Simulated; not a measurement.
Base system: MgTe in the zinc blende structure (space group F-43m, No. 216; a = 6.509 Å). Axes: x, y, z lie along the cube axes.

Method: PBE, PAW, 420 eV (no spin-orbit coupling).

For the base:

Electron mass: 0.17 mₑ (at Γ)
Band gap: 2.33 eV

It is then changed as follows: tensile biaxial strain of 2.50 % in the plane normal to [111], as in epitaxy on a mismatched substrate; the out-of-plane cell vector and the atoms relax.

Predict the new electron mass.

The electron mass changes from 0.17 mₑ (at Γ) to 0.18 mₑ out of plane, 0.16 mₑ in plane (at Γ).

How does this affect the band gap?

The band gap shrinks by 0.30 eV, from 2.33 eV to 2.03 eV.

What does the calculation give for the energy relative to the base after the change?

The energy goes up by 8.1 meV/atom.

Estimate the effect on the ratio −ε⊥/ε∥.

The ratio −ε⊥/ε∥ is 0.77.

With Te present, leaving out spin-orbit coupling can change the band edges. Masses are band curvatures over ±0.01 Å⁻¹ around the edge. Stability against distortions was not tested.
